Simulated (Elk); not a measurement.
A self-consistent single point of LiAlO₂ (R-3m, 4 atoms in the cell) with Elk.

Method of the run: Elk with PBEsol, all-electron FP-LAPW, Elk's shipped species files, APW+lo basis with extra local orbitals.

The change in words: lattice scaled by 0.98. Reference geometry:
```xyz
4
Lattice="1.3966 0.8063 4.7057 -1.3966 0.8063 4.7057 0.0000 -1.6127 4.7057" Properties=species:S:1:pos:R:3 pbc="T T T"
Li     0.0000     0.0000     0.0000
Al     0.0000     0.0000     7.0585
O      0.0000     0.0000     3.3684
O      0.0000     0.0000    10.7486
```

Reference input (self-consistent single point, DFT, PBEsol, all-electron FP-LAPW, Elk's shipped species files, APW+lo basis with extra local orbitals): xctype = 22; rgkmax = 8; stype = 0; swidth = 0.0001 Ha; ngridk = 9 9 9; gmaxvr = 16 1/bohr; nxlo = 2; lorbcnd = true; rmtscf = 0.84; lmaxi = 3. This run's input differs from it in these lines:

```diff
@@ -31,8 +31,8 @@
 scale
-  9.400136992
+  9.212135106
 
 avec
-    0.2807639695    0.1620991534    0.9459891426
-   -0.2807639695    0.1620991534    0.9459891426
-    0.0000000000   -0.3241983068    0.9459891426
+    0.2807639838    0.1620991066    0.9459891464
+   -0.2807639838    0.1620991066    0.9459891464
+    0.0000000000   -0.3241983782    0.9459891181
```

Output (repeated stretches shortened):

```
│ Self-consistent loop started │
│ Loop number : 1 │
 total energy                :     -405.660266784
│ Loop number : 2 │
 total energy                :     -405.559107962
RMS change in Kohn-Sham potential (target) :    13.71872381     (  0.1000000000E-05)
Absolute change in total energy (target)   :   0.1011588216     (  0.1000000000E-03)
│ Loop number : 3 │
 total energy                :     -403.934135676
RMS change in Kohn-Sham potential (target) :    9.345001837     (  0.1000000000E-05)
Absolute change in total energy (target)   :    1.650261991     (  0.1000000000E-03)
│ Loop number : 4 │
   [... lines left out ...]
Absolute change in total energy (target)   :   0.6127809448E-03 (  0.1000000000E-03)
│ Loop number : 13 │
 total energy                :     -400.147444333
RMS change in Kohn-Sham potential (target) :   0.3266508001E-05 (  0.1000000000E-05)
Absolute change in total energy (target)   :   0.1737346572E-03 (  0.1000000000E-03)
│ Loop number : 14 │
 total energy                :     -400.147446840
RMS change in Kohn-Sham potential (target) :   0.9077357968E-06 (  0.1000000000E-05)
Absolute change in total energy (target)   :   0.4092607321E-04 (  0.1000000000E-03)
Convergence targets achieved

│ Loop number : 15 │

Energies :
 Fermi                       :     0.210506364565
 total energy                :     -400.147447414

Density of states at Fermi energy :   0.8316846021E-05
 (states/Hartree/unit cell)

Estimated indirect band gap :   0.2662396060
 from k-point     13 to k-point      1
Estimated direct band gap   :   0.2705398313
 at k-point      1

Charges :
 core                        :    8.000000000
 valence                     :    24.00000000
 interstitial                :    5.031511256
 muffin-tins (core leakage)
  species :    1 (Li)
   atom    1                 :    2.075052244     (   0.000000000    )
  species :    2 (Al)
   atom    1                 :    10.84426884     (  0.3130243154E-02)
  species :    3 (O)
   atom    1                 :    7.024583829     (  0.3251577438E-06)
   atom    2                 :    7.024583829     (  0.3251577438E-06)
 total in muffin-tins        :    26.96848874
 total calculated charge     :    31.99936716
 total charge                :    32.00000000
 error                       :   0.6328422212E-03

│ Self-consistent loop stopped │
```

The run converged in 15 iterations. The count includes the last loop, which Elk runs after its targets are met. Against the reference run the total energy rises by 28.5 meV/atom and the gap on the mesh goes from 6.484 to 7.245 eV.

The starting cell comes from a database of computed structures (which also holds hypothetical and non-ambient phases and stackings), without a prior relaxation at this level. For this run, on top of that: lattice scaled by 0.98. Values depend on the basis (sphere radii, cutoffs, local orbitals), which need not be converged.

Cost on one core of a shared machine: roughly 4 min.
